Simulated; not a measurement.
```
CELL_PARAMETERS angstrom
      0.00000     3.15882     3.36831
      3.15882     0.00000     3.36831
      3.15882     3.15882     0.00000
ATOMIC_POSITIONS crystal
  In 0.00000 0.00000 0.00000
  Sb 0.25000 0.25000 0.25000
```

The numbers are results of PBEsol, rigid bands (plane waves, PAW, scalar-relativistic), not measurements. Condition of this run: biaxial stress xx = yy = 2 GPa (compression positive) (the target of the relaxation). Geometry: cell and atoms relaxed with PBEsol, then loaded as said.

Is this a good metal at this level?

No, at most a semimetal with very few carriers. No gap shows at this level, but r2SCAN opens one on the same cell, so the missing gap may be the functional's error (that test had no spin-orbit coupling). N(E_F) = 0.0042 states/eV a cell at 300 K and the Drude plasma energy along the best axis is 0.23 eV, against 9 to 13 eV for Cu, Ag and Al at such levels. Both values for this cell are rough: they come from a 12×12×12 k-mesh, too coarse to resolve a Fermi surface here.

Spin-orbit coupling is left out; it can open or close a small gap.
